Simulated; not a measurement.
# IrO2: point defects

Start from a 12-atom supercell of IrO$_{2}$ in the rutile structure (space group P4_2/mnm, No. 136; a = 4.529 Å, c = 3.180 Å) at its relaxed geometry.

One neutral defect a cell, atoms relaxed at fixed cell.

Level of theory: PBE/PAW, no SOC.

| change | pressure | largest displacement of a host atom from its site in the perfect cell |
|---|---|---|
| perfect supercell | 0.0 GPa | – |
| Os on a Ir site, symmetric start | 0.3 GPa | 0.03 Å |
| O on a Ir site (antisite) | 3.4 GPa | 0.21 Å |
| O vacancy, symmetric start | -7.2 GPa | 0.13 Å |

The cell is small, so the values are those of an ordered compound at a high defect concentration; dilute-limit values will differ. Defects with a symmetric start kept the site's symmetry and may sit on a saddle; the others started slightly shaken. No Hubbard U is applied, and correlation can decide whether such a compound is a metal. The final runs are not spin-polarised.
